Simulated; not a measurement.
## Si3N4, pressure series

Base system: Si₃N₄ in a hypothetical cubic structure with fourfold-coordinated Si, not the known α, β or spinel (γ) phase (space group I-43d, No. 220; a = 6.455 Å).

Cell and atoms are relaxed at each pressure.

The values are results of PBEsol (plane waves to 420 eV, PAW, no spin-orbit coupling), not measurements.

```json
[
 {"pressure (GPa)": "-2", "volume per atom (Å³/atom)": "9.680"},
 {"pressure (GPa)": "-1", "volume per atom (Å³/atom)": "9.642"},
 {"pressure (GPa)": "0", "volume per atom (Å³/atom)": "9.605"},
 {"pressure (GPa)": "0.3", "volume per atom (Å³/atom)": "9.594"},
 {"pressure (GPa)": "1.5", "volume per atom (Å³/atom)": "9.551"},
 {"pressure (GPa)": "3", "volume per atom (Å³/atom)": "9.498"},
 {"pressure (GPa)": "5", "volume per atom (Å³/atom)": "?"},
 {"pressure (GPa)": "7.5", "volume per atom (Å³/atom)": "9.344"},
 {"pressure (GPa)": "10", "volume per atom (Å³/atom)": "9.264"}
]
```

### Question
Fit the third-order Birch–Murnaghan form P(V) = (3B₀/2)[(V₀/V)^(7/3) − (V₀/V)^(5/3)]·[1 + (3/4)(B₀′ − 4)((V₀/V)^(2/3) − 1)] (squares taken in P) to the rows shown and predict the withheld row.

### Answer
Least squares on the printed values gives V₀ = 9.605 Å³/atom, B₀ = 262 GPa, B₀′ = 3.1; this predicts 9.428 Å³/atom, and the run gives 9.428 Å³/atom, in agreement.

Load acts through the strain it causes; cell and atoms are relaxed under it. No phonon test of stability was made. Competing high-pressure phases were not computed.

The program is an electronic-structure code.
